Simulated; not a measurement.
S on the 1x1 (100) surface of rock-salt TiC (cut with top plane C + Ti), one in a 1x1 cell, energies for each (9.4 Å²). Energies are against ⅛ S8(g), without zero-point or thermal terms; each row is named by its start.

Host crystal: rock-salt TiC, a metal or without a clear band gap (PBE).

Level of theory: PBE (plane waves to 420 eV, PAW).

Slab: 9 atoms, 6.6 Å thick at the start under the adsorbate (thin: gaps and levels are the slab's own); k 10x10x1, smearing 0.1 eV, dipole-corrected; 4 atoms held, the rest relaxed; each run with such symmetry as its start has; spin where the adsorbate may keep a moment, no spin-orbit, no U, no dispersion correction.

A negative adsorption energy means that the adsorbate is more stable on the surface than in its reference. Starts that drift may end in the same place. Heights count from the host atoms within 0.3 Å of the top one.

```
starting site                                                          E_ads (eV)  height (Å)  nearest host atom (Å)  bonded to  Δ work function (eV)  lateral drift (Å)  moment (μB)
---------------------------------------------------------------------  ----------  ----------  ---------------------  ---------  --------------------  -----------------  -----------
top C (the adsorbate paired with a surface C atom)                          -0.56        1.70                 C 1.75   C + 4 Ti                 -0.57                0.0          0.0
top Ti                                                                       0.91        2.51                Ti 2.47         Ti                  2.17                0.0          0.0
hollow C-C-Ti-Ti                                                              ___         ___                 C 2.31       2 Ti                  0.72                0.0            –
bridge C-Ti (span 2.2 Å) (the adsorbate paired with a surface C atom)       -0.62        1.68                 C 1.75   C + 4 Ti                 -0.31                0.7            –
```

Question: Complete the blanks.

Answer: 
- hollow C-C-Ti-Ti, E_ads (eV): 0.36
- hollow C-C-Ti-Ti, height (Å): 1.79
